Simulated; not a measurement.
Reference: YAs (Fm-3m), PBEsol, DFPT electron-phonon coupling, linearised Boltzmann equation (plane waves, PAW, scalar-relativistic); geometry: relaxed with this functional, without spin-orbit coupling.

```yaml
crystal:
  lattice:
    - [0.00000, 2.87430, 2.87430]
    - [2.87430, 0.00000, 2.87430]
    - [2.87430, 2.87430, 0.00000]
  atoms:
    - { symbol: Y, position: [0.00000, 0.00000, 0.00000] }
    - { symbol: As, position: [0.50000, 0.50000, 0.50000] }
```

| Property | Result |
|---|---|
| resistivity at 300 K | 21 μΩ·cm |

Swap As for Sb, keeping the structure type. How do these values move?

YSb (Fm-3m): volume per atom 23.7 to 28.6 Å³; resistivity at 300 K stays about the same (21 μΩ·cm to 18.4 μΩ·cm).

Swap Y for Sc, keeping the structure type. How do these values move?

ScAs (Fm-3m): volume per atom 23.7 to 19.8 Å³; resistivity at 300 K falls (21 μΩ·cm to 14.3 μΩ·cm).

Replace Y by La on the same sites and relax. What happens?

LaAs (Fm-3m): volume per atom 23.7 to 28.5 Å³; resistivity at 300 K rises (21 μΩ·cm to 68 μΩ·cm).

Moves up to 13 % count as about the same. All four are semimetals: the resistivity hangs on a small overlap of bands, which PBEsol tends to overestimate. Harmonic phonons alone scatter; means over directions. Halving the electron mesh moves these values by up to 9 %; q meshes are mostly untested. Some of the runs warned that the eigensolver left states short of its tolerance. Spin-orbit coupling is left out.

Formula and space group known from diffraction (Crystallography Open Database), not checked to be the room-temperature form: LaAs (Fm-3m), ScAs (Fm-3m), YAs (Fm-3m), YSb (Fm-3m).
